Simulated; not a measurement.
ZnS under load (space group F-43m), r2SCAN with spin-orbit coupling, rigid bands. Condition of this run: hydrostatic pressure -2 GPa (the target of the relaxation). Band gap 2.56 eV, N_c = 2.15e18 cm⁻³ and N_v = 5.59e19 cm⁻³ at 300 K, conductivity masses of 0.201 mₑ (electrons) and 0.898 mₑ (holes). Take k_BT = 0.02585 eV.

Q: Find the intrinsic carrier density and the intrinsic Fermi level.

A: n_i = √(N_c N_v) exp(−E_g/2k_BT) = 1.10e19 × exp(−49.51) = 3.4e-3 cm⁻³. The level lies (k_BT/2) ln(N_v/N_c) = 42 meV from mid-gap (positive towards the conduction band). Each 0.1 eV added to the gap lowers n_i by a factor of 6.9.

Q: What thermal injection velocity √(2k_BT/πm) limits a ballistic channel?

A: 1.20e7 cm/s for electrons and 5.68e6 cm/s for holes, a ratio of √(m_h/m_e) = 2.11, for dilute carriers.

Q: A film of it is 5 nm thick. Estimate the confinement energies in an infinite well.

A: ħ²π²/(2m t²) = 0.376 eV·nm²/(m/mₑ × t²) gives 74.8 meV for electrons and 16.7 meV for holes, so the gap would widen to about 2.65 eV. Finite barriers and nonparabolic bands lower this, and with several valleys or bands the heaviest mass along the normal sets the lowest level, not this average.

Rigid bands with the computed gap; masses take one relaxation time for all states.
